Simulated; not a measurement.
Level of theory: PBE with D3(BJ) dispersion (plane waves to 420 eV, PAW).

Host crystal: anatase TiO2, with a band gap (PBE, scalar-relativistic without spin-orbit coupling).

Plane-averaged electrostatic potential energy along the normal, in eV from the highest filled level, for O2 on the 1x1 (101) surface of anatase TiO2 (cut with top plane O), one in a 2x1 cell, started at the site 'over Ti at depth 0.9 Å':

```tsv
z (Å)	V (eV)
5.34	7.43
5.64	7.43
5.94	7.43
6.23	7.43
6.53	7.43
6.83	7.43
7.12	7.43
7.42	7.43
7.72	7.42
8.02	7.38
8.31	7.29
8.61	7.03
8.91	6.18
9.20	3.77
9.50	1.15
9.80	-2.41
10.09	-5.63
10.39	-8.73
10.69	-10.30
10.98	-8.57
11.28	-4.77
11.58	-1.28
11.88	0.87
12.17	2.67
12.47	3.83
12.77	2.88
13.06	0.78
13.36	-1.63
13.66	-4.87
13.95	-9.16
14.25	-11.09
14.55	-8.68
14.84	-4.41
15.14	-1.24
15.44	0.99
15.73	2.96
16.03	3.58
16.33	2.33
16.62	0.56
16.92	-1.80
17.22	-5.45
17.52	-9.04
17.81	-10.33
18.11	-8.12
18.41	-4.99
18.70	-1.61
19.00	1.68
19.30	4.23
19.59	6.38
19.89	6.79
20.19	6.12
20.48	5.32
20.78	4.86
21.08	4.70
21.38	5.08
21.67	5.72
21.97	6.66
22.27	7.03
22.56	7.12
22.86	7.15
23.16	7.16
23.45	7.16
23.75	7.16
24.05	7.16
24.34	7.16
24.64	7.16
24.94	7.16
25.23	7.16
25.53	7.16
25.83	7.16
```

Slab: 38 atoms, 9.4 Å thick at the start under the adsorbate (thin: gaps and levels are the slab's own); k 3x4x1, smearing 0.01 eV, dipole-corrected; 14 atoms held, the rest relaxed; no symmetry held; spin-polarised from one start with parallel moments (other orders not tried), ending with about 2.0 μB a cell; orders that need a larger cell were not tried, no spin-orbit, no U. At the end no host atom lies within bonding distance. In D3-corrected PBE it is, or lies within 0.03 eV of, the lowest of the starts that converged.

The vacuum level lies 7.16 eV above the highest filled level over the top face and 7.43 eV above it under the bottom face.
